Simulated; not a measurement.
## Refining one setting for AlGaN₂ (P-4m2, 4 atoms in the cell)

```xyz
4
Lattice="3.2150 0.0000 0.0000 0.0000 3.2150 0.0000 0.0000 0.0000 4.5282" Properties=species:S:1:pos:R:3 pbc="T T T"
Al     1.6075     1.6075     2.2641
Ga     0.0000     0.0000     0.0000
N      1.6075     0.0000     3.3430
N      0.0000     1.6075     1.1852
```

Method: HSE06, default PAW files made with PBE (plane waves).

The starting cell comes from a database of computed structures (which also holds hypothetical and non-ambient phases and stackings), without a prior relaxation at this level. Its lattice was rescaled by a random factor within 2.5 % of one. In the base run, with a pressure of about -13 GPa the cell is away from its equilibrium volume at this level. The program's pressure includes its estimate of the finite-basis (Pulay) stress.

Held fixed: basis.ecutwfc = 30.9 Ry; hamiltonian.xc = hse06; hamiltonian.pseudopotentials = {kind: paw} (the program's default PAW files); scf.occupations.method = fermi_dirac; scf.occupations.width = 0.0037 Ry.

ΔF is the free energy per atom less that of the last row (7 7 5).

```tsv
kpoints.mp_grid.grid	ΔF (meV/atom)	pressure (GPa)	largest force (eV/Å)	gap on the mesh (eV)	k-points	iterations
3 3 2	35.1	-13.04	0.035	3.621	6	14
4 4 3	6.9	-13.01	0.107	3.588	12	13
5 5 4	1.42	-13.00	0.120	3.577	18	13
6 6 4	0.30	-13.00	0.122	3.574	30	13
7 7 5	0.00	-12.99	0.123	3.572	30	13
```

Largest force within 0.02 eV/Å of the last row: from kpoints.mp_grid.grid = 4 4 3 on; the one before it is off by 0.088 eV/Å. The value it settles on is 0.123 eV/Å at this level of theory and with the other settings as held.

Gap on the mesh within 0.02 eV of the last row: from kpoints.mp_grid.grid = 4 4 3 on; the one before it is off by 0.049 eV.

Gaps are taken between levels on the mesh.

Keys are those of the program.
